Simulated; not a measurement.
**KBr: response to strain**

The parent structure is KBr in the rock salt structure (space group Fm-3m, No. 225).

```
CELL_PARAMETERS angstrom
      0.00000     3.35273     3.35273
      3.35273     0.00000     3.35273
      3.35273     3.35273     0.00000
ATOMIC_POSITIONS crystal
  K  0.00000 0.00000 0.00000
  Br 0.50000 0.50000 0.50000
```

Cartesian axes are those of the cell as printed.

Strains are applied to the cell and any free atomic positions relax.

Calculations: PBE (PAW, scalar-relativistic without spin-orbit coupling).

Notes on the quantities. energy relative to the base: free energy F.

| case | band gap | volume per atom | energy relative to the base |
|---|---|---|---|
| base | 4.31 eV | 37.69 Å³ | 0 meV/atom |
| tensor shear ε_xy = +0.86 % | 4.29 eV | 37.68 Å³ | +0.2 meV/atom |
| tensor shear ε_xy = +1.14 % | 4.28 eV | 37.68 Å³ | +0.3 meV/atom |
| tensor shear ε_xy = +0.29 % | 4.30 eV | 37.69 Å³ | 0.0 meV/atom |
| tensor shear ε_xy = +1.43 % | 4.28 eV | 37.68 Å³ | +0.5 meV/atom |
| tensor shear ε_xy = +0.57 % | 4.30 eV | 37.69 Å³ | +0.1 meV/atom |
| tensor shear ε_xy = +1.71 % | 4.27 eV | 37.68 Å³ | +0.7 meV/atom |
| tensor shear ε_xy = +2.00 % | 4.26 eV | 37.67 Å³ | +1.0 meV/atom |

Gaps are Kohn–Sham eigenvalue differences; semilocal functionals usually give less than the measured gap. No phonon test of stability was made.
